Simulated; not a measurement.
Results of r²SCAN+rVV10 (plane waves, PAW) for antifluorite K2O.

Input:

Input:
```yaml
crystal:
  lattice:
    - [0.0, 3.1609644847, 3.1609644847]
    - [3.1609644847, 0.0, 3.1609644847]
    - [3.1609644847, 3.1609644847, 0.0]
  atoms:
    - { symbol: K, position: [0.25, 0.25, 0.25] }
    - { symbol: K, position: [0.75, 0.75, 0.75] }
    - { symbol: O, position: [0.0, 0.0, 0.0] }
basis:
  ecutwfc: 560
  ecutrho_ratio: 4
  xc_grid: 3
kpoints:
  mp_grid: { grid: [10, 10, 10] }
  band_path:
    path:
      - [0.0, 0.0, 0.0]
      - [0.05, 0.0, 0.05]
      - [0.1, 0.0, 0.1]
      - [0.15, 0.0, 0.15]
      - [0.2, 0.0, 0.2]
      - [0.25, 0.0, 0.25]
      - [0.3, 0.0, 0.3]
      - [0.35, 0.0, 0.35]
      - [0.4, 0.0, 0.4]
      - [0.45, 0.0, 0.45]
      - [0.5, 0.0, 0.5]
      - [0.5625, 0.125, 0.5625]
      - [0.625, 0.25, 0.625]
      - [0.375, 0.375, 0.75]
      - [0.3375, 0.3375, 0.675]
      - [0.3, 0.3, 0.6]
      - [0.2625, 0.2625, 0.525]
      - [0.225, 0.225, 0.45]
      - [0.1875, 0.1875, 0.375]
      - [0.15, 0.15, 0.3]
      - [0.1125, 0.1125, 0.225]
      - [0.075, 0.075, 0.15]
      - [0.0375, 0.0375, 0.075]
      - [0.0625, 0.0625, 0.0625]
      - [0.125, 0.125, 0.125]
      - [0.1875, 0.1875, 0.1875]
      - [0.25, 0.25, 0.25]
      - [0.3125, 0.3125, 0.3125]
      - [0.375, 0.375, 0.375]
      - [0.4375, 0.4375, 0.4375]
      - [0.5, 0.5, 0.5]
      - [0.5, 0.458333, 0.541667]
      - [0.5, 0.416667, 0.583333]
      - [0.5, 0.375, 0.625]
      - [0.5, 0.333333, 0.666667]
      - [0.5, 0.291667, 0.708333]
      - [0.5, 0.25, 0.75]
      - [0.5, 0.1875, 0.6875]
      - [0.5, 0.125, 0.625]
      - [0.5, 0.0625, 0.5625]
    npoints: 1
hamiltonian:
  xc: r2scan
  dispersion: rvv10
  pseudopotentials: { kind: paw }
scf:
  occupations: { method: fermi_dirac, width: 0.01 }
  convergence: { dr2_threshold: 0.0000000003 }
output:
  forces: true
  stress: true
  eigenvalues: true
  write_bands: true
```

The run printed, among other lines:

```
Crystal: 3 atoms, lattice volume = 63.167 Å³
Basis set: ecut = 560 eV, 1917 PW (Γ), exchange–correlation on 108×108×108 points (27 copies of the dense FFT grid, shifted against one another)
Bands: 16, of which v1, the nominal top of the filled ones, is band 12 counted from 1 (11 counted from 0)
Symmetry: 48 space group operations
Space group: Fm-3m (ITA 225), of the structure as read, at distance tolerance 4.0e-5 Å
k-points: 47 of 1000
Functional: x = r2scan, c = r2scan + rvv10(b = 11.95, C = 0.0093); τ floored in thin density (d = 2e-4 eV/Å³)
SCF iter   1: F=—  HF=-3652.685126 eV  |F-HF|=—  |Δ(HF+E_count)|=         —  Δρ=7.62e-3  dr2=5.17e-2  dr2_τ=3.77e-2
SCF iter   2: F=—  HF=-3652.736407 eV  |F-HF|=—  |Δ(HF+E_count)|=   5.13e-2  Δρ=9.71e-3  dr2=4.62e-2  dr2_τ=7.02e-3
  ...
SCF iter   7: F=—  HF=-3652.726978 eV  |F-HF|=—  |Δ(HF+E_count)|=   1.21e-6  Δρ=2.48e-6  dr2=1.76e-9  dr2_τ=2.86e-10
SCF iter   8: F=-3652.726978 eV  HF=-3652.726978 eV  |F-HF|=1.14e-11  |Δ(HF+E_count)|=   1.65e-9  Δρ=4.12e-7  dr2=1.09e-10  dr2_τ=1.00e-11
SCF 1 converged in 8 iterations: F = -3652.726978 eV  dr2 = 1.09e-10
SCF converged after 8 iterations
Free energy (F): -3652.726978 eV
Internal energy: -3652.726978 eV  (E = F + TS)
E sigma→0 (E₀):  -3652.726978 eV
Fermi energy:    6.185722 eV
--- Forces (eV/Å), atoms counted from 1 ---
  atom   1  K      0.00000000    -0.00000000     0.00000000
  atom   2  K     -0.00000000    -0.00000000    -0.00000000
  atom   3  O     -0.00000000     0.00000000     0.00000000
--- Stress (GPa, compression-positive) ---
        0.000043       0.000000       0.000000
        0.000000       0.000043      -0.000000
        0.000000       0.000000       0.000043
  P = ⅓ Tr σ = 0.0000 GPa (0.000 kbar)
```

The PAW data were made under PBE.

The result took very roughly 11 core-seconds.
